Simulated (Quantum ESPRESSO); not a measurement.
**Short convergence ladders for NaAu2 (R3m, 6 atoms in the cell)**

```xyz
6
Lattice="2.7810 -1.6056 4.5413 0.0000 3.2112 4.5413 -2.7810 -1.6056 4.5413" Properties=species:S:1:pos:R:3 pbc="T T T"
Na     0.0000     0.0000    10.2679
Na     0.0000     0.0000     6.8119
Au     0.0000     1.6056     3.9736
Au     0.0000     0.0000     1.7030
Au     1.3905    -0.8028     3.9736
Au    -1.3905    -0.8028     3.9736
```

Base method: PBEsol, GBRV 1.5 ultrasoft (PBESOL) pseudopotentials (plane waves; Quantum ESPRESSO 7.5).

Base settings: ecutwfc = 40 Ry; ecutrho = 320 Ry; occupations = smearing; smearing = fd; degauss = 0.0073499 Ry; potentials = {Na: na_pbesol_v1.5.uspp.F.UPF, Au: au_pbesol_v1.uspp.F.UPF}; K_POINTS = automatic 3 3 3 0 0 0; conv_thr = 1e-10 Ry; mixing_beta = 0.7.

The count of work is k-points × plane waves × bands × iterations; it is no time. Core times come from one kind of shared machine, to one figure; runs under 30 s give none.

**The cutoff for other potential files**

Level: DFT, PBEsol, plane waves, SSSP 1.1.2 precision (PBE) pseudopotentials.

In this ladder: ecutrho = default; pseudopotentials = {Na: Na_ONCV_PBE-1.0.oncvpsp.upf, Au: Au_ONCV_PBE-1.0.oncvpsp.upf}; input_dft = pbesol.

The mesh stays at the base's, so the ladder's end is converged at best in this setting alone.

Only quantities that move along the ladder and can be compared are tabulated.

```csv
ecutwfc,free energy less the last step's (meV/atom),pressure (GPa),largest difference of a force vector from the last step's (eV/Å),count of work / last,core time / last (rough)
34 Ry,512.13,-32.23,0.015,0.11,–
41 Ry,48.85,-5.25,0.002,0.14,–
52 Ry,13.40,-2.10,0.000,0.21,0.2
75 Ry,2.46,-2.05,0.000,0.36,0.4
150 Ry,0.00,-1.96,0.000,1.0,1
```

Coarsest ecutwfc that holds the forces within 0.005 eV/Å of the last step, with all finer ones: 41 Ry, at 0.14 of the last step's count of work; the step before is off by 0.015 eV/Å.

Coarsest ecutwfc that holds the free energy within 5 meV/atom of the last step, with all finer ones: 75 Ry, at 0.36 of the last step's count of work and about 0.4 of the last step's time; the step before is off by 13 meV/atom.

Coarsest ecutwfc that holds the pressure within 1 GPa of the last step, with all finer ones: 52 Ry, at 0.21 of the last step's count of work and about 0.2 of the last step's time; the step before is off by 3.3 GPa.

At the lowest cutoff the pressure lies 30.3 GPa under the last step's, the usual sign of Pulay stress in an incomplete plane-wave basis.

**The relaxed cell against the cutoff**

On NaAu2 (Fd-3m, 6 atoms in the cell): atoms on their sites.

In this ladder: calculation = vc-relax; tprnfor = default; tstress = default. Moved along: ecutrho.

The mesh stays at the base's, so the ladder's end is converged at best in this setting alone.

Only quantities that move along the ladder and can be compared are tabulated.

| ecutwfc | relaxed volume (Å³/atom) | relaxation steps | core time / last (rough) |
|---|---|---|---|
| 20 Ry | 16.041 | 3 | 0.1 |
| 28 Ry | 19.040 | 3 | 0.2 |
| 40 Ry | 19.827 | 3 | 0.3 |
| 80 Ry | 19.834 | 3 | 1 |

Coarsest ecutwfc that holds the relaxed volume within 0.02 Å³/atom of the last step, with all finer ones: 40 Ry, at about 0.3 of the last step's time; the step before is off by 0.79 Å³/atom.

At the lowest cutoff the cell relaxes to a volume 19 % smaller than at the highest.

On the base run: the starting cell comes from a database of computed structures (which also holds hypothetical and non-ambient phases and stackings), without a prior relaxation at this level. Its lattice was rescaled by up to half a per cent. One atom was moved a little off its site on purpose. Without a gap this mesh is coarse (it stands for a supercell whose shortest vector is 17 Å).
